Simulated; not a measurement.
Take InAs in the zinc blende structure (space group F-43m, No. 216; a = 6.0261 Å) as the base. Axes: x, y, z lie along the cube axes.

Structures relaxed with Kohn–Sham DFT with the LDA functional, run with PAW and 420 eV plane waves, without spin-orbit coupling.

Base:

Simulated powder pattern, Cu Kα1, λ = 1.54056 Å (kinematic, ideal powder, no thermal factors, no anomalous dispersion; the 10 strongest lines at most, above 2 %, up to 2θ = 90°):

```json
[
 {"2θ (°)": "25.58", "I/Imax (%)": "100", "hkl": "(111)"},
 {"2θ (°)": "29.62", "I/Imax (%)": "4.1", "hkl": "(200)"},
 {"2θ (°)": "42.39", "I/Imax (%)": "74", "hkl": "(220)"},
 {"2θ (°)": "50.17", "I/Imax (%)": "46", "hkl": "(311)"},
 {"2θ (°)": "61.50", "I/Imax (%)": "12", "hkl": "(400)"},
 {"2θ (°)": "67.72", "I/Imax (%)": "18", "hkl": "(331)"},
 {"2θ (°)": "77.54", "I/Imax (%)": "24", "hkl": "(422)"},
 {"2θ (°)": "83.24", "I/Imax (%)": "14", "hkl": "(511)"}
]
```

Modification: tensile biaxial strain of 1.50 % in the plane normal to [001], as in epitaxy on a mismatched substrate; the out-of-plane cell vector and the atoms relax.

After the change:

Simulated powder pattern, Cu Kα1, λ = 1.54056 Å (kinematic, ideal powder, no thermal factors, no anomalous dispersion; the 10 strongest lines at most, above 2 %, up to 2θ = 90°):

| 2θ (°) | I/Imax (%) | hkl |
|---|---|---|
| 25.48 | 100 | (111) |
| 41.73 | 25 | (202) |
| 42.46 | 48 | (220) |
| 49.54 | 32 | (311) |
| 50.80 | 15 | (131) |
| 60.50 | 8.3 | (400) |
| 67.78 | 12 | (331) |
| 76.69 | 16 | (422) |
| 78.18 | 7.7 | (242) |
| 81.87 | 7.1 | (511) |

The indices refer to the base's conventional cell, but those after the change are written with the strain normal as the second index, k, and the two in-plane axes as h and l; one index is shown for lines that coincide. The space group is now I-4m2 (No. 119).

Stability against distortions was not tested. All final runs are without spin polarisation.
